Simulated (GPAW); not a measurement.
GPAW run on CdS (P6_3mc, 4 atoms in the cell): self-consistent single point

Method: PBE, GPAW PAW datasets PBE (gpaw-data 1.0.1) (plane waves; GPAW).

Input:

```python
from ase import Atoms
from ase.units import GPa
from gpaw import GPAW, PW, FermiDirac

atoms = Atoms(['Cd', 'Cd', 'S', 'S'],
              cell=[[4.168840, 0.000000, 0.000000],
                    [-2.084420, 3.610321, 0.000000],
                    [0.000000, 0.000000, 6.779620]],
              scaled_positions=[[0.666667, 0.333333, 0.500220],
                                [0.333333, 0.666667, 0.000220],
                                [0.666667, 0.333333, 0.876780],
                                [0.333333, 0.666667, 0.376780]],
              pbc=True)

calc = GPAW(mode=PW(600),
            xc='PBE',
            kpts=(9, 9, 5),
            occupations=FermiDirac(0.0),
            nbands=-4,
            convergence={'density': 1e-05, 'energy': 1e-05, 'bands': -2},
            symmetry={'symmorphic': False, 'tolerance': 0.0005},
            maxiter=150,
            txt='-')

atoms.calc = calc

energy = atoms.get_potential_energy()
print('Energy (eV):', round(energy, 6))
forces = atoms.get_forces()
print('Forces (eV/Ang):')
print(forces.round(5))
stress = atoms.get_stress()
print('Stress (GPa, Voigt):', (stress / GPa).round(4))
```

Output (repeated stretches shortened):

```
Input parameters:
  convergence: {bands: -2,
                density: 1e-05,
                energy: 1e-05}
  kpts: [9 9 5]
  maxiter: 150
  mode: {ecut: 600.0,
         name: pw}
  nbands: -4
  occupations: {fixmagmom: False,
                name: fermi-dirac,
                width: 0.0}
  symmetry: {symmorphic: False,
             tolerance: 0.0005}
  xc: PBE

species:
  Cd:
    name: Cadmium
    Z: 48.0
    valence: 12
    core: 36
    charge: 0.0
    file: Cd.PBE.gz

    # Using partial waves for Cd as LCAO basis

  S:
    name: Sulfur
    Z: 16.0
    valence: 6
    core: 10
    charge: 0.0
    file: S.PBE.gz

    # Using partial waves for S as LCAO basis

Reference energy: -326061.476468  # eV

Spin-paired calculation

Convergence criteria:
 Maximum [total energy] change in last 3 cyles: 1e-05 eV / valence electron
 Maximum integral of absolute [dens]ity change: 1e-05 electrons / valence electron
 Maximum integral of absolute [eigenst]ate change: 4e-08 eV^2 / valence electron
 Maximum number of scf [iter]ations: 150

Symmetries present (total): 12
Symmetries with fractional translations: 6
405 k-points: 9 x 9 x 5 Monkhorst-Pack grid
36 k-points in the irreducible part of the Brillouin zone
       k-points in crystal coordinates                weights
   0:     0.00000000    0.00000000    0.00000000          1/405
   1:     0.00000000    0.00000000    0.20000000          2/405
   2:     0.00000000    0.00000000    0.40000000          2/405
   [... 7 lines left out ...]
          ...
  35:     0.44444444    0.44444444    0.40000000         12/405

Wave functions: Plane wave expansion
  Cutoff energy: 600.000 eV
  Number of coefficients (min, max): 3387, 3423
  Pulay-stress correction: 0.000000 eV/Ang^3 (de/decut=0.000000)

Occupation numbers: # Zero width

Eigensolver

Densities:
  Coarse grid: 24*24*40 grid
  Fine grid: 48*48*80 grid
  Total Charge: 0.000000

Density mixing:
  Method: separate
  Backend: pulay
  Linear mixing parameter: 0.05
  old densities: 5
  Damping of long wavelength oscillations: 50

Hamiltonian:
  XC and Coulomb potentials evaluated on a 48*48*80 grid
  External potential:
    NoExternalPotential

XC parameters: PBE with 2 nearest neighbor stencil

Number of atoms: 4
Number of atomic orbitals: 26
Number of bands in calculation: 22
Number of valence electrons: 36
Bands to converge: 20

Density initialized from atomic densities
  22 bands from LCAO basis set

Atomic positions and initial magnetic moments

Positions:
   0 Cd     2.084422    1.203439    3.391302    ( 0.0000,  0.0000,  0.0000)
   1 Cd    -0.000002    2.406882    0.001492    ( 0.0000,  0.0000,  0.0000)
   2 S      2.084422    1.203439    5.944235    ( 0.0000,  0.0000,  0.0000)
   3 S     -0.000002    2.406882    2.554425    ( 0.0000,  0.0000,  0.0000)

Unit cell:
           periodic     x           y           z      points  spacing
  1. axis:    yes    4.168840    0.000000    0.000000    24     0.1504
  2. axis:    yes   -2.084420    3.610321    0.000000    24     0.1504
  3. axis:    yes    0.000000    0.000000    6.779620    40     0.1695

  Lengths:   4.168840   4.168840   6.779620
  Angles:   90.000000  90.000000 120.000002

Effective grid spacing dv^(1/3) = 0.1642

     iter     time        total  log10-change:
                         energy   eigst   dens
iter:   1 --:--:--   -13.701937   +0.17
iter:   2 --:--:--   -13.491066   -0.86  -1.11
iter:   3 --:--:--   -12.704584   -1.01  -1.15
iter:   4 --:--:--   -12.704391   -2.14  -1.54
iter:   5 --:--:--   -12.810794   -2.01  -1.56
iter:   6 --:--:--   -12.697869   -2.23  -1.88
iter:   7 --:--:--   -12.698440   -3.47  -2.67
iter:   8 --:--:--   -12.694515   -3.28  -2.70
iter:   9 --:--:--   -12.694870   -3.94  -3.11
iter:  10 --:--:--   -12.694904   -4.76  -3.25
iter:  11 --:--:--   -12.694659c  -4.16  -3.23
iter:  12 --:--:--   -12.694580c  -5.37  -3.32
iter:  13 --:--:--   -12.694573c  -5.54  -3.96
iter:  14 --:--:--   -12.694573c  -6.57  -4.11
iter:  15 --:--:--   -12.694570c  -6.42  -4.12
iter:  16 --:--:--   -12.694570c  -7.36  -4.26
iter:  17 --:--:--   -12.694570c  -7.58c -4.18
iter:  18 --:--:--   -12.694570c  -8.44c -4.32
iter:  19 --:--:--   -12.694570c  -7.42c -4.34
iter:  20 --:--:--   -12.694570c  -8.31c -4.81
iter:  21 --:--:--   -12.694570c  -8.97c -4.91
iter:  22 --:--:--   -12.694570c  -8.56c -4.94
iter:  23 --:--:--   -12.694570c  -9.65c -5.06c

Converged after 23 iterations.

Dipole moment: (-0.000000, 0.000000, 3.079023) |e|*Ang

Energy contributions relative to reference atoms: (reference = -326061.476468)

Kinetic:        +35.070564
Potential:      -32.014839
External:        +0.000000
XC:             -16.043332
Entropy (-ST):   +0.000000
Local:           +0.293037
SIC:             +0.000000
--------------------------
Free energy:    -12.694570
Extrapolated:   -12.694570

Showing only first 2 kpts
 Kpt  Band  Eigenvalues  Occupancy
  0    16      3.30000    2.00000
  0    17      3.30002    2.00000
  0    18      4.44269    0.00000
  0    19      6.04619    0.00000

  1    16      3.22571    2.00000
  1    17      3.22573    2.00000
  1    18      5.10046    0.00000
  1    19      6.09423    0.00000

Fermi level: 3.87135

Gap: 1.143 eV
Transition (v -> c):
  (s=0, k=0, n=17, [0.00, 0.00, 0.00]) -> (s=0, k=0, n=18, [0.00, 0.00, 0.00])
No difference between direct/indirect transitions
Energy (eV): -12.69457

Forces in eV/Ang:
  0 Cd    0.00000   -0.00000   -0.00329
  1 Cd    0.00000    0.00000   -0.00329
  2 S    -0.00000    0.00000    0.00321
  3 S    -0.00000    0.00000    0.00321

Stress tensor:
    -0.005437    -0.000000     0.000000
    -0.000000    -0.005437     0.000000
     0.000000     0.000000    -0.005891
Stress (GPa, Voigt): [-0.8711 -0.8711 -0.9438  0.      0.     -0.    ]
```

The run converged in 23 iterations. GPAW prints stress with tension positive.

The starting cell comes from a database of computed structures (which also holds hypothetical and non-ambient phases and stackings), without a prior relaxation at this level.

Cost on one core of a shared machine: roughly 40 s.
